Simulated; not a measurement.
Subject: the formation energy of the neutral O_N + V_Al in AlN (wurtzite, P6₃mc). Reaction: 36 AlN (wurtzite) + 1/2 O2 (gas) → cell A + Al (fcc) + 1/2 N2 (gas).

Cell A: a supercell of 72 sites of AlN (wurtzite, P6₃mc) with one empty Al site amid 3 N and the O; O on a N site (3 Al at 1.84–1.85 Å); the closest two of these centres are 2.2 Å apart; spin state with PBE: parallel moments, net moment 2.0 μB a cell, k-point mesh 3×3×2.
```xyz
71
Lattice="9.3906 0.0000 0.0000 -4.6953 8.1325 0.0000 0.0000 0.0000 10.0361" Properties=species:S:1:pos:R:3 pbc="T T T"
Al     1.5645     0.9057     2.5009
Al    -0.0164     1.7974     5.0077
N      1.5500     0.9181     4.4186
N     -0.0066     1.8034     1.9198
Al     1.5622     0.9116     7.5233
Al    -0.0043     1.8048    10.0411
N      1.5579     0.9061     9.4359
N     -0.0017     1.8246     6.9080
Al    -0.0152     3.6086     2.4928
Al    -1.5844     4.5133     5.0077
O     -0.2229     3.4888     4.3263
N     -1.5743     4.5187     1.9197
Al    -0.0008     3.6170     7.5293
Al    -1.5719     4.5200    10.0410
N     -0.0136     3.6096     9.4525
N     -1.5536     4.5125     6.9080
Al    -1.5661     6.3282     2.5008
Al    -3.1287     7.2328     5.0133
N     -1.5627     6.3095     4.4186
N     -3.1313     7.2312     1.9132
Al    -1.5622     6.3234     7.5233
Al    -3.1310     7.2315    10.0338
N     -1.5691     6.3224     9.4360
N     -3.1254     7.2347     6.9270
Al     4.6846     0.9004     2.5092
Al     3.1120     1.8033     5.0364
N      4.6761     0.8955     4.4242
N      3.1228     1.8044     1.9021
Al     4.6937     0.9057     7.5278
Al     3.1288     1.8067    10.0304
N      4.6943     0.9060     9.4381
N      3.1292     1.8055     6.9398
Al     3.1164     3.6219     2.4971
N      3.2890     3.5307     4.3669
N      1.5428     4.5081     1.9180
Al     3.1479     3.6148     7.5172
Al     1.5633     4.5201    10.0122
N      3.1396     3.6118     9.4498
N      1.5755     4.5271     7.1352
Al     1.5620     6.3139     2.4981
Al    -0.0145     7.2192     5.0362
N      1.5694     6.5076     4.3677
N     -0.0086     7.2283     1.9023
Al     1.5717     6.3450     7.5170
Al    -0.0037     7.2324    10.0305
N      1.5649     6.3393     9.4497
N     -0.0047     7.2335     6.9397
Al     7.8137     0.8937     2.5122
Al     6.2439     1.8006     5.0115
N      7.8184     0.9002     4.4246
N      6.2530     1.8060     1.9161
Al     7.8250     0.9139     7.5208
Al     6.2579     1.8087    10.0358
N      7.8254     0.9102     9.4352
N      6.2568     1.8081     6.9277
Al     6.2433     3.6136     2.5121
Al     4.6982     4.5408     5.0338
N      6.2513     3.6145     4.4247
N      4.6916     4.5252     1.9009
Al     6.2665     3.6134     7.5207
Al     4.6987     4.5223    10.0296
N      6.2635     3.6155     9.4350
N      4.7094     4.5278     6.9396
Al     4.6914     6.3261     2.5045
Al     3.1481     7.2244     5.0335
N      4.7053     6.3341     4.4206
N      3.1318     7.2265     1.9011
Al     4.7002     6.3312     7.5315
Al     3.1328     7.2342    10.0298
N      4.6984     6.3302     9.4391
N      3.1431     7.2409     6.9396
```

Reference: Al (fcc, Fm-3m), 1 atom in the cell, k-point mesh 26×26×26 on the run's own vectors. Conventional cell: a = 4.042 Å, b = 4.042 Å, c = 4.042 Å, α = 90.00°, β = 90.00°, γ = 90.00°.

Reference: AlN (wurtzite, P6₃mc), 72 atoms in the cell, the relaxed perfect crystal repeated, atoms not moved again, k-point mesh 3×3×2 on the run's own vectors.

Reference: an isolated N2 molecule (singlet) in a box of 11 × 11 × 13 Å.

Reference: an isolated O2 molecule (triplet) in a box of 11 × 11 × 13 Å.

Plane-wave PAW calculations with the program, its default PAW set, cutoff 420 eV, 500 eV for r2SCAN. The structures are at rest with PBE, within the held lattices; other levels are single points on them. HSE06 runs on coarser k-point meshes, mended by the PBE difference between the two meshes. Some cells are metallic or hold partly filled levels, where a hybrid on a coarse mesh is less sure. Neutral cells; Fermi-Dirac smearing of at most 0.10 eV in the solids, energies taken to zero width. The lattices are those relaxed with PBE, so at other levels the solids can be strained, which adds to the spread. Larger cells are relaxed from a start prepared with the learned potential CHGNet, on a coarser mesh till forces fall under 0.03 eV/Å, which some starts already meet. A dispersion term (D3(BJ), or D4 for r2SCAN) was computed beside these levels and is taken off wherever the name lacks it. No zero-point or thermal terms. Cells are local rest points, mostly with their start's symmetry. No search over spin orders was made beyond those shown. No correction for cell size. Mesh and cell size may move defect energies by 0.1 eV or more. The value holds for the reservoirs listed; other chemical potentials shift it. Al metal and N2 gas aren't in equilibrium together with AlN, so this is neither the Al-rich nor the N-rich limit.

Problem. What value does r2SCAN give?

Solution. 4.58 eV, for 36 AlN (wurtzite) + 1/2 O2 (gas) → cell A + Al (fcc) + 1/2 N2 (gas).

Problem. List the value at the remaining levels and say how far they part.

Solution. 
```csv
Level,value (eV),less r2SCAN
HSE06,4.84,0.26
```

The levels shown span 0.26 eV, from r2SCAN (4.58) to HSE06 (4.84).
